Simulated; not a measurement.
System: interstitial H in Al2ZnSe4 (I-4) (charge state +1). Calculation: PBE, PAW (plane waves to 420 eV).

Settings: 56 host sites, the relaxed PBE lattice, the Γ point alone, smearing 0.01 eV, spin-restricted, no image-charge correction. Static, classical nuclei. The charge state is imposed; whether it is stable for some Fermi level was not computed. Sites that were not tried may lie lower.

Image 4 of the converged band (H moves alone to another site), 0.19 eV above the start, with the true forces in eV/Å:

```xyz
57
Lattice="11.252 0.000 0.000 0.000 11.252 0.000 0.000 0.000 10.984" Properties=species:S:1:pos:R:3:forces:R:3 pbc="T T T"
Al     2.747     0.087     2.678    0.0178   -0.0151    0.0522
Al     2.833     5.657     2.716   -0.0018   -0.0100   -0.0034
Al     8.425     0.003     2.719    0.0150    0.0037   -0.0021
Al     8.481     5.586     2.571   -0.0322    0.0331   -0.0563
Al     2.812     2.844    -0.036    0.0001   -0.0081    0.0115
Al     2.825     8.473    -0.011   -0.0034    0.0018   -0.0018
Al     8.440     2.801    -0.057    0.0019   -0.0140   -0.0065
Al     8.423     8.452    -0.015    0.0022    0.0046   -0.0106
Zn    -0.012     0.010    -0.042    0.0110    0.0000    0.0077
Zn     0.025     5.649    -0.063    0.0132   -0.0066   -0.0087
Zn     5.616     0.000    -0.009   -0.0046   -0.0003    0.0038
Zn     5.618     5.666    -0.020   -0.0082   -0.0006   -0.0024
Se     4.212     1.517     1.416   -0.0059   -0.0227    0.0074
Se     4.242     7.143     1.446    0.0060   -0.0035    0.0011
Se     9.832     1.479     1.413   -0.0014    0.0043    0.0073
Se     9.890     7.111     1.409    0.0065    0.0009   -0.0116
Se     4.295     4.228     4.009   -0.0052   -0.0077    0.0025
Se     4.197     9.938     4.010    0.0477   -0.0440   -0.0075
Se     9.933     4.178     4.194   -0.0531    0.0593    0.0643
Se     9.921     9.868     4.018    0.0019   -0.0018   -0.0014
Se     1.412     4.196     1.412   -0.0018   -0.0012    0.0040
Se     1.380     9.807     1.419    0.0140    0.0006    0.0030
Se     7.027     4.121     1.400   -0.0059   -0.0063   -0.0094
Se     7.012     9.771     1.447    0.0000   -0.0008   -0.0004
Se     1.293     1.491     4.090    0.0339   -0.0529   -0.0260
Se     1.336     7.056     4.015    0.0110    0.0051   -0.0044
Se     6.945     1.426     4.009   -0.0042   -0.0037    0.0019
Se     7.116     6.916     4.028    0.0151   -0.0188    0.0112
Al     0.000     2.829     8.249   -0.0010    0.0025   -0.0016
Al     0.003     8.463     8.233    0.0007   -0.0061    0.0061
Al     5.619     2.825     8.239   -0.0036   -0.0038    0.0028
Al     5.627     8.457     8.208    0.0007   -0.0060   -0.0013
Al    -0.040     0.007     5.508    0.0612    0.0099   -0.0317
Al     0.137     5.699     5.578    0.0330    0.0237    0.0305
Al     5.596     0.020     5.456   -0.0027   -0.0110    0.0033
Al     5.641     5.618     5.454   -0.0013   -0.0122   -0.0004
Zn     2.859     2.871     5.513   -0.0117   -0.0454   -0.0302
Zn     2.803     8.481     5.460    0.0127    0.0082   -0.0007
Zn     8.334     2.681     5.597   -0.0394   -0.0671    0.0483
Zn     8.470     8.456     5.457    0.0112    0.0177    0.0010
Se     1.461     4.304     6.993    0.0195   -0.0228   -0.0091
Se     1.401     9.936     6.923    0.0060   -0.0061    0.0038
Se     7.038     4.295     6.933   -0.0025   -0.0034    0.0101
Se     7.020     9.910     6.865    0.0122    0.0005    0.0056
Se     1.477     1.418     9.520    0.0044   -0.0058    0.0051
Se     1.499     7.064     9.512    0.0020   -0.0078    0.0008
Se     7.086     1.392     9.512    0.0113   -0.0008   -0.0018
Se     7.100     7.044     9.514    0.0028   -0.0024    0.0023
Se     4.215     1.358     6.927    0.0054   -0.0091    0.0069
Se     4.241     6.996     6.863    0.0057   -0.0101    0.0032
Se     9.831     1.320     6.992    0.0227   -0.0052   -0.0166
Se     9.856     6.970     6.922    0.0073    0.0022    0.0094
Se     4.157     4.260     9.520   -0.0070   -0.0116    0.0017
Se     4.154     9.868     9.511    0.0061   -0.0022   -0.0015
Se     9.771     4.246     9.513   -0.0009   -0.0016   -0.0073
Se     9.756     9.855     9.519    0.0110    0.0072    0.0008
H     -0.254     3.124     3.772   -0.2351    0.2735   -0.0650
```
